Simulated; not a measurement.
This concerns the surface energy of the Bi(0001) slab, the mean of its two faces. Reaction: 12 Bi (R-3m) → cell A.

Cell A: a slab of Bi (R-3m) cut along (0001), 12 atoms, hexagonal cell of 4.58 Å (18.2 Å²), symmetry P-3m1, 22.1 Å thick under 16 Å of vacuum, in-plane vectors held at the crystal's; planes from bottom to top: Bi × 12, in six puckered bilayers, with longer and weaker bonds between them than within; all atoms within 0.5 Å of the crystal's sites, so no reconstruction; spin state with PBE: run without spin, k-point mesh 12×12×1.
```
CELL_PARAMETERS angstrom
      4.58010     0.00000     0.00000
     -2.29005     3.96648     0.00000
      0.00000     0.00000    37.95808
ATOMIC_POSITIONS crystal
  Bi 0.00000 0.00000 0.25143
  Bi 0.66667 0.33333 0.20870
  Bi 0.66667 0.33333 0.36012
  Bi 0.33333 0.66667 0.31740
  Bi 0.33333 0.66667 0.46781
  Bi 0.00000 0.00000 0.42492
  Bi 0.00000 0.00000 0.57508
  Bi 0.66667 0.33333 0.53219
  Bi 0.66667 0.33333 0.68260
  Bi 0.33333 0.66667 0.63988
  Bi 0.33333 0.66667 0.79130
  Bi 0.00000 0.00000 0.74857
```

Reference: Bi (R-3m), 2 atoms in the cell, a perfect crystal on lattice vectors that match the other cells', k-point mesh 12×12×12 on the run's own vectors.

All numbers come from an electronic-structure code, plane waves with PAW, the program's default PAW set, cutoff 500 eV. The structures are at rest with PBE, within the held lattices; other levels are single points on them. Neutral cells; Fermi-Dirac smearing of at most 0.10 eV in the solids, energies taken to zero width. The lattices are those relaxed with PBE, so at other levels the solids can be strained. A dispersion term (D3(BJ), or D4 for r2SCAN) was computed beside these levels and is taken off wherever the name lacks it. Nuclei at rest; no vibrational terms. The structures are the rest points that the relaxations reached, not proven lowest. The runs are scalar-relativistic, without spin-orbit coupling. Values are for these cell sizes.

Give the value at the level r2SCAN.

0.18 J/m², for 12 Bi (R-3m) → cell A.
